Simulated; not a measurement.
**A computed series for PbI2: pressure series**

Start from PbI2 in the CdI2 type structure (space group P-3m1, No. 164; a = 4.560 Å, c = 7.054 Å).

Cell and atoms are relaxed at each pressure.

Computed with r2SCAN+rVV10, scalar-relativistic without spin-orbit coupling.

Notes on the quantities. enthalpy: H = E + PV relative to the base's energy.

| variant | band gap | density | c/a ratio | enthalpy |
|---|---|---|---|---|
| base | 2.58 eV | 6.03 g/cm³ | 1.547 | – |
| pressure 0.9 GPa | 2.48 eV | 6.34 g/cm³ | 1.537 | +0.23 eV/atom |
| pressure 2.1 GPa | 2.39 eV | 6.67 g/cm³ | 1.542 | +0.52 eV/atom |
| pressure 4.5 GPa | 2.28 eV | 7.17 g/cm³ | 1.569 | +1.08 eV/atom |
| pressure 9 GPa | 1.28 eV | 7.89 g/cm³ | 1.634 | +2.03 eV/atom |
| pressure 15 GPa | 0.18 eV | 8.64 g/cm³ | 1.710 | +3.18 eV/atom |
| pressure 22.5 GPa | zero | 9.48 g/cm³ | 1.809 | +4.50 eV/atom |
| pressure 30 GPa | zero | 10.22 g/cm³ | 1.893 | +5.72 eV/atom |

The mesh was chosen for an insulator and is coarse for the gapless case. From pressure 30 GPa on, the axis ratios lie over 15 % from the base's, so the cell there is far from its starting form. With I and Pb present, leaving out spin-orbit coupling can change the band edges. Load acts through the strain it causes; cell and atoms are relaxed under it. Whether these cells are dynamically stable was not tested. No other phases were tried under pressure. All final runs are without spin polarisation. The zero or small gap of PbI2 under pressure 15 GPa can change with the level of theory.
